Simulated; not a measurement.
The reference is Mg₂Sn (space group Fm-3m, No. 225; a = 6.818 Å; relaxed with 0.1 eV smearing). Axes: x, y, z lie along the cube axes.

Calculations: PBE, PAW, 420 eV (without spin-orbit coupling).

Before the change:

```
Property            Value
---------------  --------
Volume per atom  26.41 Å³
```

One thing is altered: biaxial strain +0.83 %, plane normal [111], relaxed out of plane (Cartesian); in-plane vectors clamped, the third vector and the atoms free.

Task: Estimate the effect on the in-plane stress and volume per atom.

Result: The mean in-plane stress (compression positive) amounts to -0.7 GPa; the volume per atom grows by 0.32 Å³ (26.41 Å³ → 26.73 Å³).

No phonon test of stability was made.
